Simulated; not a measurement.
A geometry from early in the relaxation of H on the 1x1 (111) surface of fcc Cu, one in a 2x1 cell, started at the site 'hollow Cu-Cu-Cu over Cu at depth 4.1 Å'.

```
CELL_PARAMETERS angstrom
      5.13360     0.00000     0.00000
     -1.28340     2.22291     0.00000
      0.00000     0.00000    25.50000
ATOMIC_POSITIONS crystal
  Cu 0.16667 0.66667 0.37817
  Cu 0.66667 0.66667 0.37817
  Cu 0.33333 0.33333 0.45940
  Cu 0.83333 0.33333 0.45940
  Cu 0.00000 0.00000 0.54060
  Cu 0.50000 0.00000 0.54060
  Cu 0.16667 0.66667 0.62183
  Cu 0.66667 0.66667 0.62183
  H  0.33333 0.33333 0.65242
```

Model: 9-atom slab, 6.2 Å thick at the start under the adsorbate (thin: gaps and levels are the slab's own), 6x12x1 mesh, Fermi-Dirac 0.1 eV, dipole correction, one frame; symmetry of the start imposed; no spin, no spin-orbit, no U, no dispersion correction.

Problem. Which of the free atoms feel forces over three tenths of the largest in PBE, and what are they? Held atoms (counted from 1): 1, 2, 3, 4.

Solution. 

| atom | Fx (eV/Å) | Fy | Fz |
|---|---|---|---|
| H9 | -0.04 | -0.02 | 0.45 |
| Cu6 | 0.10 | 0.06 | -0.35 |
| Cu8 | 0.26 | 0.15 | -0.16 |
| Cu7 | -0.24 | -0.14 | 0.06 |
